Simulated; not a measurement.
The parent structure is Rb in the bcc (W type) structure (space group Im-3m, No. 229; a = 5.6752 Å; relaxed with 0.1 eV smearing).

Method: PBE (PAW, no spin-orbit coupling).

Base values:

- Pressure = 0.0 GPa

Perturbation: the cell is scaled by 1.0200 in all directions, atoms relaxed at fixed cell.

Question: Estimate the effect on the energy relative to the base.

Answer: The energy grows by 2.8 meV/atom.

Question: Estimate the effect on the pressure.

Answer: The pressure falls from 0.00 GPa to -0.15 GPa: the stretched cell is under tension, and the change is small because Rb is very soft.

The cells carry an imposed strain or load. No phonon test of stability was made. All final runs are without spin polarisation.
